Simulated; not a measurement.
**A computed series for hypothetical P6_3/mmc SiS2: element substitutions**

The reference is SiS2 in the 2H-MoS2 type structure (space group P6_3/mmc, No. 194; a = 3.179 Å, c = 11.316 Å; a hypothetical phase, not in the database extracts checked; layered, stacked along the Cartesian z axis).

Each row replaces one element on all its sites; cell and atoms are relaxed.

Computed with PBEsol-D3(BJ) (PAW; 420 eV plane waves; spin-orbit coupling left out), earlier PAW set.

| case | density | c/a ratio |
|---|---|---|
| base | 3.09 g/cm³ | 3.560 |
| Si → P | (withheld) | (withheld) |
| S → P | 3.51 g/cm³ | (withheld) |
| Si → Pt | 8.75 g/cm³ | 3.015 |

What belongs in the blanks?


- Si → P, density: 3.23 g/cm³
- Si → P, c/a ratio: 3.910
- S → P, c/a ratio: 2.934

Stability against distortions was not tested. As relaxed here, PS2, SiP2 and PtS2 are hypothetical phases, not in the database extracts checked. The final runs are not spin-polarised. SiP2 changed shape or symmetry markedly on relaxing and may have left the parent's structure type. PtS2 has a high density of states at the Fermi level and may be magnetic at this level.
